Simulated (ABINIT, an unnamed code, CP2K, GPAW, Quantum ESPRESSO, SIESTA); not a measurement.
## Code comparison for K₃I₂Br (P-3m1, 6 atoms in the cell)

Self-consistent single point.

```
CELL_PARAMETERS angstrom
      4.89887     0.00000     0.00000
     -2.44943     4.24255     0.00000
      0.00000     0.00000    12.04285
ATOMIC_POSITIONS crystal
  K  0.00000 0.00000 0.50000
  K  0.33333 0.66667 0.15133
  K  0.66667 0.33333 0.84867
  I  0.33333 0.66667 0.67383
  I  0.66667 0.33333 0.32617
  Br 0.00000 0.00000 0.00000
```

Shared settings, as the unnamed code writes them: kpoints.mp_grid.grid = 5 5 2; scf.occupations.method = fixed. Potentials and cutoffs stand in the table.

```tsv
code	model	pressure (GPa)	largest force (eV/Å)	gap on the mesh (eV)	cutoff
ABINIT	LDA (PW92), norm-conserving pseudopotentials (PseudoDojo nc-sr-04 LDA standard)	-1.53	0.015	3.465	980 eV
Quantum ESPRESSO	LDA (PZ), GBRV 1.5 ultrasoft (LDA) pseudopotentials	-2.03	0.015	3.463	40 Ry
unnamed code	LDA (PW92), PAW files made with PBE	-1.53	0.015	3.467	default
GPAW	LDA (Perdew-Wang 92), GPAW PAW datasets LDA (gpaw-data 1.0.1)	-1.56	0.017	3.474	550 eV
CP2K	LDA (Pade form), GPW, DZVP-MOLOPT-PBE-GTH basis, GTH-PBE potentials (POTENTIAL_UZH)	-1.33	0.036	3.287	grid 500 Ry
SIESTA	LDA PW92, numerical atomic orbitals TZP, PseudoDojo LDA standard norm-conserving potentials (rewritten from UPF to PSML)	-1.64	0.065	3.345	grid 350 Ry
```

Size of the force on each atom (eV/Å): Sizes of forces hide their directions.

| code | K1 | K2 | K3 | I4 | I5 | Br6 |
|---|---|---|---|---|---|---|
| ABINIT | 0.000 | 0.015 | 0.015 | 0.015 | 0.015 | 0.000 |
| Quantum ESPRESSO | 0.000 | 0.014 | 0.014 | 0.015 | 0.015 | 0.000 |
| unnamed code | 0.000 | 0.015 | 0.015 | 0.015 | 0.015 | 0.000 |
| GPAW | 0.000 | 0.015 | 0.015 | 0.017 | 0.017 | 0.000 |
| CP2K | 0.000 | 0.036 | 0.036 | 0.015 | 0.015 | 0.000 |
| SIESTA | 0.000 | 0.065 | 0.065 | 0.019 | 0.019 | 0.000 |

Gaps are read on the mesh.

On the unnamed code's run: spin-orbit coupling is off.

The spread over the programs that give each value: pressure within 0.70 GPa; largest force within 0.050 eV/Å; gap on the mesh within 0.187 eV.

CP2K and SIESTA use small atom-centred bases, whose incompleteness enters pressures, forces and empty levels differently from a plane-wave cutoff. The unnamed code's pressure is given at a fixed set of plane waves, as the other plane-wave codes print theirs. Such pressures come out too negative when the cutoff is low. Quantum ESPRESSO's -2.03 GPa, at only 40 Ry, stands well below the other plane-wave codes' and shouldn't be taken as converged, nor the pressure spread as a difference between programs. The same LDA comes in different parametrisations, which differ slightly. In the gap, CP2K (by 0.179) and SIESTA (by 0.121) lie more than 0.12 eV from the median of the plane-wave programs.

The starting cell comes from a database of computed structures (which also holds hypothetical and non-ambient phases and stackings), without a prior relaxation at this level.

Keys are those of the unnamed code.
